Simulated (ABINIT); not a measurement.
**Worked example: self-consistent single point of TiNi (Pm-3m, 2 atoms in the cell) in ABINIT**

Method: LDA (PW92), norm-conserving pseudopotentials (PseudoDojo nc-sr-04 LDA standard) (plane waves; ABINIT).

Input:

```
# TiNi, PseudoDojo nc-sr-04 LDA standard
pp_dirpath "./"
pseudos "Ti.upf, Ni.upf"
acell 3*1.0 Angstrom
rprim
         2.9608790000    0.0000000000    0.0000000000
         0.0000000000    2.9608790000    0.0000000000
         0.0000000000    0.0000000000    2.9608790000
natom 2
ntypat 2
znucl 22 28
typat 1 2
xcart
         2.7976251991    2.7976251991    2.7976251991
         0.0000000000    0.0000000000    0.0000000000
ecut 49 Ha
occopt 7
tsmear 0.1 eV
nband 21
kptopt 1
ngkpt 9 9 9
nshiftk 1
shiftk 0 0 0
nstep 50
tolvrs 1.0e-10
prtwf 0
prtden 0
```

Output, abridged:

```
 Symmetries : space group Pm -3 m (#221); Bravais cP (primitive cubic)

 -outvars: echo values of preprocessed input variables --------
            acell      1.8897261329E+00  1.8897261329E+00  1.8897261329E+00 Bohr
             ecut      4.90000000E+01 Hartree
              ixc       -1012
         kptrlatt        9    0    0      0    9    0      0    0    9
          kptrlen      5.03572538E+01
            natom           2
            nband          21
            ngfft          36      36      36
             nkpt          35
            nstep          50
             nsym          48
           ntypat           2
           occopt           7
            rprim      2.9608790000E+00  0.0000000000E+00  0.0000000000E+00
                       0.0000000000E+00  2.9608790000E+00  0.0000000000E+00
                       0.0000000000E+00  0.0000000000E+00  2.9608790000E+00
          spgroup         221
           tolvrs      1.00000000E-10
           tsmear      3.67493254E-03 Hartree
            typat      1  2
             xred      4.9999999782E-01  4.9999999782E-01  4.9999999782E-01
                      -2.1815207418E-09 -2.1815207418E-09 -2.1815207418E-09
            znucl       22.00000   28.00000

== DATASET  1 ==================================================================

 Real(R)+Recip(G) space primitive vectors, cartesian coordinates (Bohr,Bohr^-1):
 R(1)=  5.5952504  0.0000000  0.0000000  G(1)=  0.1787230  0.0000000  0.0000000
 R(2)=  0.0000000  5.5952504  0.0000000  G(2)=  0.0000000  0.1787230  0.0000000
 R(3)=  0.0000000  0.0000000  5.5952504  G(3)=  0.0000000  0.0000000  0.1787230
 Unit cell volume ucvol=  1.7516954E+02 bohr^3
 Angles (23,13,12)=  9.00000000E+01  9.00000000E+01  9.00000000E+01 degrees

 getcut: wavevector=  0.0000  0.0000  0.0000  ngfft=  36  36  36
         ecut(hartree)=     49.000   => boxcut(ratio)=   2.04183

12 -1012 2 -1 1568                            pspcod,pspxc,lmax,lloc,mmax
     nproj     2     2     2

12 -1012 2 -1 1340                            pspcod,pspxc,lmax,lloc,mmax
     nproj     2     2     2

   1.03561321E+03                                ecore*ucvol(ha*bohr**3)

_setup2: Arith. and geom. avg. npw (full set) are    2870.182    2870.171

--- !BeginCycle
solver: {iscf: 7, nstep: 50, nline: 4, wfoptalg: 0, }
tolerances: {tolvrs: 1.00E-10, }
...

     iter   Etot(hartree)      deltaE(h)  residm     vres2
 ETOT  1  -226.68225139202    -2.267E+02 4.402E-01 7.190E+01
 ETOT  2  -226.75762693893    -7.538E-02 3.605E-02 1.131E+03
 ETOT  3  -226.94099865620    -1.834E-01 4.176E-03 3.748E+02
 ETOT  4  -227.00348164652    -6.248E-02 2.065E-03 1.660E+02
 ETOT  5  -227.00589363012    -2.412E-03 1.794E-03 1.568E+02
 ETOT  6  -227.04023664189    -3.434E-02 1.286E-03 9.889E-01
 ETOT  7  -227.04036582256    -1.292E-04 6.407E-04 3.498E-01
 ETOT  8  -227.04044379569    -7.797E-05 2.580E-03 4.344E-04
 ETOT  9  -227.04044390295    -1.073E-07 6.843E-04 1.838E-05
 ETOT 10  -227.04044390662    -3.673E-09 2.285E-03 3.576E-06
 ETOT 11  -227.04044390741    -7.812E-10 3.754E-04 2.504E-08
 ETOT 12  -227.04044390741    -6.423E-12 1.056E-03 6.387E-11

 At SCF step   12       vres2   =  6.39E-11 < tolvrs=  1.00E-10 =>converged.

 Cartesian components of stress tensor (hartree/bohr^3)
  sigma(1 1)=  1.49435083E-04  sigma(3 2)=  0.00000000E+00
  sigma(2 2)=  1.49435083E-04  sigma(3 1)=  0.00000000E+00
  sigma(3 3)=  1.49435083E-04  sigma(2 1)=  0.00000000E+00

 ----iterations are completed or convergence reached----

 reduced coordinates (array xred) for    2 atoms
       0.499999997818      0.499999997818      0.499999997818
      -0.000000002182     -0.000000002182     -0.000000002182
 cartesian forces (eV/Angstrom) at end:
    1     -0.00000000000000    -0.00000000000000    -0.00000000000000
    2     -0.00000000000000    -0.00000000000000    -0.00000000000000
 frms,max,avg= 0.0000000E+00 0.0000000E+00   0.000E+00  0.000E+00  0.000E+00 e/A
 length scales=  1.889726132886  1.889726132886  1.889726132886 bohr
              =  1.000000000000  1.000000000000  1.000000000000 angstroms
 Fermi (or HOMO) energy (hartree) =   0.42351   Average Vxc (hartree)=  -0.49123
 Eigenvalues (hartree) for nkpt=  35  k points:
 kpt#   1, nband= 21, wtk=  0.00137, kpt=  0.0000  0.0000  0.0000 (reduced coord)
  -3.35630   -1.91583   -1.91583   -1.91583   -1.65350   -0.78660   -0.78660   -0.78660
   0.13138    0.27305    0.27305    0.34587    0.34587    0.34587    0.43951    0.43951
   0.52252    0.52252    0.52252    0.74739    0.74739
      occupation numbers for kpt#   1
   2.00000    2.00000    2.00000    2.00000    2.00000    2.00000    2.00000    2.00000
   2.00000    2.00000    2.00000    2.00000    2.00000    2.00000    0.00000    0.00000
   0.00000    0.00000    0.00000    0.00000    0.00000
 prteigrs : prtvol=0 or 1, do not print more k-points.

--- !EnergyTerms
comment             : Components of total free energy in Hartree
kinetic             :  1.02128075404197E+02
hartree             :  6.35757327044621E+01
xc                  : -2.98137106984081E+01
Ewald energy        : -1.49617213975145E+02
psp_core            :  5.91206222668142E+00
local_psp           : -1.92944252001502E+02
non_local_psp       : -2.62804511780973E+01
internal            : -2.27039757517812E+02
'-kT*entropy'       : -6.86389599799772E-04
total_energy        : -2.27040443907412E+02
total_energy_eV     : -6.17808467090938E+03
band_energy         : -2.17009168833005E+01
...

-Cartesian components of stress tensor (GPa)         [Pressure= -4.3965E+00 GPa]
- sigma(1 1)=  4.39653120E+00  sigma(3 2)=  0.00000000E+00
- sigma(2 2)=  4.39653120E+00  sigma(3 1)=  0.00000000E+00
- sigma(3 3)=  4.39653120E+00  sigma(2 1)=  0.00000000E+00

 Calculation completed.
```

The run converged in 12 iterations.

The starting cell comes from a database of computed structures (which also holds hypothetical and non-ambient phases and stackings), without a prior relaxation at this level. Its lattice was rescaled by a random factor within 2.5 % of one. Spin polarisation is off. With a pressure of about -4 GPa the cell is away from its equilibrium volume at this level.

Cost on one core of a shared machine: roughly 3 min.
